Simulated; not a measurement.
The starting structures come from a database of crystals and need not be the phases stable at ambient conditions.

 Where the default PAW files enter, the runs use the earlier of the program's two default sets.

Tunnelling through a barrier is set by its complex band structure: the current falls as exp(−2κd) with the smallest κ.

Consider the following.

```xyz
4
Lattice="4.1681 0.0000 0.0000 -2.0841 3.6097 0.0000 0.0000 0.0000 6.8400" Properties=species:S:1:pos:R:3 pbc="T T T"
In     2.0841     1.2032     3.4214
In     0.0000     2.4065     0.0014
P      2.0841     1.2032     5.9836
P      0.0000     2.4065     2.5636
```

Space group of this cell: P6_3mc, wurtzite. The cell is taken as given; by LDA its mean pressure is -2.6 GPa.

Transport runs along the normal of the first two printed cell vectors, the (001) plane of the conventional cell.

No gap correction and no spin-orbit coupling; mid-gap values are interpolated between computed energies.

Give the band gap and the smallest decay constant κ at mid-gap that LDA yields.

Gap 0.42 eV on a 12×12×6 mesh; κ = 0.034 1/Å, at the zone centre.
